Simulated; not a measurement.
Fluorite HgF2 was calculated with LC-ωPBE (PAW).

Numerical settings: plane-wave cutoff 460 eV, 8×8×8 k mesh, Fermi–Dirac smearing 0.01 eV, scalar-relativistic PAW data made under PBE.

Cell (relaxed at this level):

```cif
data_F8Hg4
_chemical_formula_sum 'Hg4 F8'
_space_group_name_H-M_alt 'Fm-3m'
_space_group_IT_number 225
_space_group_name_Hall '-F 4 2 3'
_cell_length_a 5.53700
_cell_length_b 5.53700
_cell_length_c 5.53700
_cell_angle_alpha 90.000
_cell_angle_beta 90.000
_cell_angle_gamma 90.000
loop_
_atom_site_label
_atom_site_type_symbol
_atom_site_symmetry_multiplicity
_atom_site_Wyckoff_symbol
_atom_site_fract_x
_atom_site_fract_y
_atom_site_fract_z
_atom_site_occupancy
Hg1 Hg 4 a 0.00000 0.00000 0.00000 1
F1 F 8 c 0.25000 0.25000 0.25000 1
```
(The calculation used a cell of 3 atoms; values per cell refer to that cell.)

Task: Give the computed bulk modulus B0, band gap and pressure derivative B′ of the bulk modulus.

Result: 
- bulk modulus B0 = 108 GPa
- band gap = 8.42 eV (on the SCF k mesh)
- pressure derivative B′ of the bulk modulus = 4.9

Spin–orbit coupling is not included.

Static lattice: no zero-point or thermal effects.

It cost about 22 core-minutes (a rough figure) of CPU time.
